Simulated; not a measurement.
The parent structure is AlP in the zinc blende structure (space group F-43m, No. 216; a = 5.479 Å). Axes: x, y, z lie along the cube axes.

Structures relaxed with plane-wave PAW DFT at the r2SCAN level (unnamed code 500 eV), no SOC.

Base:

Simulated powder pattern, Cu Kα1, λ = 1.54056 Å (kinematic, ideal powder, no thermal factors, no anomalous dispersion; the 10 strongest lines at most, above 2 %, up to 2θ = 90°):

```
2θ (°)  I/Imax (%)    hkl
------  ----------  -----
28.19          100  (111)
46.87           67  (220)
55.59           39  (311)
68.44           10  (400)
75.59           16  (331)
87.07           22  (422)
```

After one change:

Simulated powder pattern, Cu Kα1, λ = 1.54056 Å (kinematic, ideal powder, no thermal factors, no anomalous dispersion; the 10 strongest lines at most, above 2 %, up to 2θ = 90°):

```json
[
 {"2θ (°)": "27.71", "I/Imax (%)": "100"},
 {"2θ (°)": "28.71", "I/Imax (%)": "100"},
 {"2θ (°)": "28.80", "I/Imax (%)": "100"},
 {"2θ (°)": "28.88", "I/Imax (%)": "100"},
 {"2θ (°)": "46.57", "I/Imax (%)": "47"},
 {"2θ (°)": "46.69", "I/Imax (%)": "46"},
 {"2θ (°)": "46.98", "I/Imax (%)": "45"},
 {"2θ (°)": "47.96", "I/Imax (%)": "43"},
 {"2θ (°)": "48.15", "I/Imax (%)": "42"},
 {"2θ (°)": "48.31", "I/Imax (%)": "42"}
]
```

Q: Name the change that was made.
A. strain tensor (xx, yy, zz, yz, xz, xy) = (−0.89, −1.79, −0.61, −1.62, −1.41, +1.18) %
B. biaxial strain +0.40 %, plane normal [110], relaxed out of plane
C. uniaxial stress, 1 GPa compression along x
D. biaxial strain +2.49 %, plane normal [001], relaxed out of plane

A: A, strain tensor (xx, yy, zz, yz, xz, xy) = (−0.89, −1.79, −0.61, −1.62, −1.41, +1.18) %. Its volume per atom is 19.87 Å³ against 20.56 Å³, and its space group is P1 (No. 1).

A biaxial case was relaxed in a doubled cell and then solved in the primitive one. Beyond what the load breaks, stability against distortions was not tested.
